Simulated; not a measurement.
A bare Ir wire along [100], 45 atoms a period, off equilibrium:

```yaml
crystal:
  lattice:
    - [23.00000, 0.00000, 0.00000]
    - [0.00000, 23.00000, 0.00000]
    - [0.00000, 0.00000, 3.87000]
  atoms:
    - { symbol: Ir, position: [0.24761, 0.33174, 0.50000] }
    - { symbol: Ir, position: [0.24761, 0.41587, 0.00000] }
    - { symbol: Ir, position: [0.24761, 0.50000, 0.50000] }
    - { symbol: Ir, position: [0.24761, 0.58413, 0.00000] }
    - { symbol: Ir, position: [0.24761, 0.66826, 0.50000] }
    - { symbol: Ir, position: [0.33174, 0.24761, 0.50000] }
    - { symbol: Ir, position: [0.33174, 0.33174, 0.00000] }
    - { symbol: Ir, position: [0.33174, 0.41587, 0.50000] }
    - { symbol: Ir, position: [0.33174, 0.50000, 0.00000] }
    - { symbol: Ir, position: [0.33174, 0.58413, 0.50000] }
    - { symbol: Ir, position: [0.33174, 0.66826, 0.00000] }
    - { symbol: Ir, position: [0.33174, 0.75239, 0.50000] }
    - { symbol: Ir, position: [0.41587, 0.24761, 0.00000] }
    - { symbol: Ir, position: [0.41587, 0.33174, 0.50000] }
    - { symbol: Ir, position: [0.41587, 0.41587, 0.00000] }
    - { symbol: Ir, position: [0.41587, 0.50000, 0.50000] }
    - { symbol: Ir, position: [0.41587, 0.58413, 0.00000] }
    - { symbol: Ir, position: [0.41587, 0.66826, 0.50000] }
    - { symbol: Ir, position: [0.41587, 0.75239, 0.00000] }
    - { symbol: Ir, position: [0.50000, 0.24761, 0.50000] }
    - { symbol: Ir, position: [0.50000, 0.33174, 0.00000] }
    - { symbol: Ir, position: [0.50000, 0.41587, 0.50000] }
    - { symbol: Ir, position: [0.50000, 0.50000, 0.00000] }
    - { symbol: Ir, position: [0.50000, 0.58413, 0.50000] }
    - { symbol: Ir, position: [0.50000, 0.66826, 0.00000] }
    - { symbol: Ir, position: [0.50000, 0.75239, 0.50000] }
    - { symbol: Ir, position: [0.58413, 0.24761, 0.00000] }
    - { symbol: Ir, position: [0.58413, 0.33174, 0.50000] }
    - { symbol: Ir, position: [0.58413, 0.41587, 0.00000] }
    - { symbol: Ir, position: [0.58413, 0.50000, 0.50000] }
    - { symbol: Ir, position: [0.58413, 0.58413, 0.00000] }
    - { symbol: Ir, position: [0.58413, 0.66826, 0.50000] }
    - { symbol: Ir, position: [0.58413, 0.75239, 0.00000] }
    - { symbol: Ir, position: [0.66826, 0.24761, 0.50000] }
    - { symbol: Ir, position: [0.66826, 0.33174, 0.00000] }
    - { symbol: Ir, position: [0.66826, 0.41587, 0.50000] }
    - { symbol: Ir, position: [0.66826, 0.50000, 0.00000] }
    - { symbol: Ir, position: [0.66826, 0.58413, 0.50000] }
    - { symbol: Ir, position: [0.66826, 0.66826, 0.00000] }
    - { symbol: Ir, position: [0.66826, 0.75239, 0.50000] }
    - { symbol: Ir, position: [0.75239, 0.33174, 0.50000] }
    - { symbol: Ir, position: [0.75239, 0.41587, 0.00000] }
    - { symbol: Ir, position: [0.75239, 0.50000, 0.50000] }
    - { symbol: Ir, position: [0.75239, 0.58413, 0.00000] }
    - { symbol: Ir, position: [0.75239, 0.66826, 0.50000] }
```

Calculation: PBE (plane waves to 420 eV, PAW). Mesh 1×1×16. No spin polarisation, so a magnetic state wasn't tested. Isolated but for its images some 11 Å away. An idealised model, cut from the bulk lattice. Values not marked SOC lack spin–orbit coupling. Fermi–Dirac width 0.05 eV.

Q: What forces act on the atoms (eV/Å, in the order given)?

A: 
```json
[
 {"atom": "Ir1", "Fx": "1.707", "Fy": "1.003", "Fz": "0.000"},
 {"atom": "Ir2", "Fx": "0.989", "Fy": "-0.397", "Fz": "0.000"},
 {"atom": "Ir3", "Fx": "1.151", "Fy": "0.000", "Fz": "0.000"},
 {"atom": "Ir4", "Fx": "0.989", "Fy": "0.397", "Fz": "0.000"},
 {"atom": "Ir5", "Fx": "1.707", "Fy": "-1.003", "Fz": "0.000"},
 {"atom": "Ir6", "Fx": "1.003", "Fy": "1.707", "Fz": "0.000"},
 {"atom": "Ir7", "Fx": "-0.928", "Fy": "-0.928", "Fz": "0.000"},
 {"atom": "Ir8", "Fx": "-0.892", "Fy": "-0.225", "Fz": "0.000"},
 {"atom": "Ir9", "Fx": "-0.635", "Fy": "0.000", "Fz": "0.000"},
 {"atom": "Ir10", "Fx": "-0.892", "Fy": "0.225", "Fz": "0.000"},
 {"atom": "Ir11", "Fx": "-0.928", "Fy": "0.928", "Fz": "0.000"},
 {"atom": "Ir12", "Fx": "1.003", "Fy": "-1.707", "Fz": "0.000"},
 {"atom": "Ir13", "Fx": "-0.397", "Fy": "0.989", "Fz": "0.000"},
 {"atom": "Ir14", "Fx": "-0.225", "Fy": "-0.892", "Fz": "0.000"},
 {"atom": "Ir15", "Fx": "0.151", "Fy": "0.151", "Fz": "0.000"},
 {"atom": "Ir16", "Fx": "-0.478", "Fy": "0.000", "Fz": "0.000"},
 {"atom": "Ir17", "Fx": "0.151", "Fy": "-0.151", "Fz": "0.000"},
 {"atom": "Ir18", "Fx": "-0.225", "Fy": "0.892", "Fz": "0.000"},
 {"atom": "Ir19", "Fx": "-0.397", "Fy": "-0.989", "Fz": "0.000"},
 {"atom": "Ir20", "Fx": "0.000", "Fy": "1.151", "Fz": "0.000"},
 {"atom": "Ir21", "Fx": "0.000", "Fy": "-0.635", "Fz": "0.000"},
 {"atom": "Ir22", "Fx": "0.000", "Fy": "-0.478", "Fz": "0.000"},
 {"atom": "Ir23", "Fx": "0.000", "Fy": "0.000", "Fz": "0.000"},
 {"atom": "Ir24", "Fx": "0.000", "Fy": "0.478", "Fz": "0.000"},
 {"atom": "Ir25", "Fx": "0.000", "Fy": "0.635", "Fz": "0.000"},
 {"atom": "Ir26", "Fx": "0.000", "Fy": "-1.151", "Fz": "0.000"},
 {"atom": "Ir27", "Fx": "0.397", "Fy": "0.989", "Fz": "0.000"},
 {"atom": "Ir28", "Fx": "0.225", "Fy": "-0.892", "Fz": "0.000"},
 {"atom": "Ir29", "Fx": "-0.151", "Fy": "0.151", "Fz": "0.000"},
 {"atom": "Ir30", "Fx": "0.478", "Fy": "0.000", "Fz": "0.000"},
 {"atom": "Ir31", "Fx": "-0.151", "Fy": "-0.151", "Fz": "0.000"},
 {"atom": "Ir32", "Fx": "0.225", "Fy": "0.892", "Fz": "0.000"},
 {"atom": "Ir33", "Fx": "0.397", "Fy": "-0.989", "Fz": "0.000"},
 {"atom": "Ir34", "Fx": "-1.003", "Fy": "1.707", "Fz": "0.000"},
 {"atom": "Ir35", "Fx": "0.928", "Fy": "-0.928", "Fz": "0.000"},
 {"atom": "Ir36", "Fx": "0.892", "Fy": "-0.225", "Fz": "0.000"},
 {"atom": "Ir37", "Fx": "0.635", "Fy": "0.000", "Fz": "0.000"},
 {"atom": "Ir38", "Fx": "0.892", "Fy": "0.225", "Fz": "0.000"},
 {"atom": "Ir39", "Fx": "0.928", "Fy": "0.928", "Fz": "0.000"},
 {"atom": "Ir40", "Fx": "-1.003", "Fy": "-1.707", "Fz": "0.000"},
 {"atom": "Ir41", "Fx": "-1.707", "Fy": "1.003", "Fz": "0.000"},
 {"atom": "Ir42", "Fx": "-0.989", "Fy": "-0.397", "Fz": "0.000"},
 {"atom": "Ir43", "Fx": "-1.151", "Fy": "0.000", "Fz": "0.000"},
 {"atom": "Ir44", "Fx": "-0.989", "Fy": "0.397", "Fz": "0.000"},
 {"atom": "Ir45", "Fx": "-1.707", "Fy": "-1.003", "Fz": "0.000"}
]
```
